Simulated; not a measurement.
The (110) surface of bcc Fe, ferromagnetic in its 1x1 cell

These are PBE (plane waves to 420 eV, PAW) values and carry that method's errors.

Set-up: 5 atoms, 8.0 Å thick at the start (thin: gaps and levels are the slab's own); mesh 12x12x1; 0.1 eV smearing; dipole correction on; all atoms relaxed; start symmetry kept, larger cells not searched; spin-polarised, no spin-orbit, no U.

```json
{
  "work_function_of_the_top_face": "4.80 eV",
  "energy_released_by_relaxation": "0.000 eV",
  "magnetic_moment_of_the_cell": "11.81 μB",
  "cost": "around 5 core-minutes (rough)"
}
```
